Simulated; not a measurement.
Troubleshooting the program: a failed run on ZrO₂ (P2_1/c, 12 atoms in the cell). The aim is a self-consistent single point with DFT, PBE, plane waves, PAW files.

Cell that was meant: a = 5.0483 Å, b = 5.1209 Å, c = 5.2204 Å, α = 90.00°, β = 99.44°, γ = 90.00°.

Part of the input:

Input:
```yaml
    - [5.04833300, 0.00000000, 0.00000000]
    - [0.00000000, 5.12093400, 0.00000000]
    - [-0.85595100, 0.00000000, 5.14979200]
 atoms:
    - { symbol: Zr, position: [0.72369000, 0.95785000, 0.79040000] }
    - { symbol: Zr, position: [0.27631000, 0.04215000, 0.20960000] }
    - { symbol: Zr, position: [0.27631000, 0.45785000, 0.70960000] }
[...]
  mp_grid: { grid: [3, 3, 3] }
hamiltonian:
  xc: pbe
  pseudopotentials: { kind: paw }
scf:
  occupations: { method: fixed }
output:
```

Output, abridged:

```
Error: YAML parse error: error: line 3 column 3: crystal: missing field `atoms` (a structure is typed as `lattice` and `atoms`, a molecule's as `atoms` in Å alone, or read from a run's directory, `checkpoint`)
 --> <input>:3:3
  |
1 | # ZrO2
2 | crystal:
3 |   lattice:
  |   ^ crystal: missing field `atoms` (a structure is typed as `lattice` and `atoms`, a molecule's as `atoms` in Å alone, or read from a run's directory, `checkpoint`)
4 |     - [5.04833300, 0.00000000, 0.00000000]
5 |     - [0.00000000, 5.12093400, 0.00000000]
  |
```

### Question
Read the log: what does the program object to, and what is the fix?

### Answer
The fault is broken indentation. In YAML the indentation decides which section a key belongs to. To fix it, restore the indentation. The program stopped before any SCF iteration.

The sound input it was made from differs as follows (other fixes are possible):
```diff
- atoms:
+  atoms:
```

With that input, the run converged in 9 iterations: free energy E − TS (on the zero of these files) -21295.6475 eV; top of the valence band (on the code's own zero) 11.26 eV; gap on the k-point mesh 4.01 eV; pressure 20.09 GPa; largest force (vector length) 0.442 eV/Å (DFT, PBE, plane waves, PAW files).

On the sound input: the starting cell comes from a database of computed structures (which also holds hypothetical and non-ambient phases and stackings), without a prior relaxation at this level. Its lattice was rescaled by a random factor within 2.5 % of one. With a pressure of about 20 GPa the cell is away from its equilibrium volume at this level. The program's pressure includes its estimate of the finite-basis (Pulay) stress.
